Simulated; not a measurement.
System: ZrH2 (I4/mmm, No. 139). Method: r²SCAN+rVV10 (plane waves, PAW).

Settings: plane-wave cutoff 560 eV, 22×22×22 k mesh, Fermi–Dirac smearing 0.05 eV, scalar-relativistic PAW data made under PBE.

Computed at the level's own relaxed cell.

### Question
Estimate the lattice parameter a and lattice parameter c that the calculation returns.

### Answer

- lattice parameter a: 3.515 Å
- lattice parameter c: 4.416 Å

The run finds no gap.

Note: the relaxation could not lower the start's symmetry, so the cell can be a saddle point above a distorted one.

Static lattice: no zero-point or thermal effects.

Cost on a shared machine: roughly 4 core-minutes.
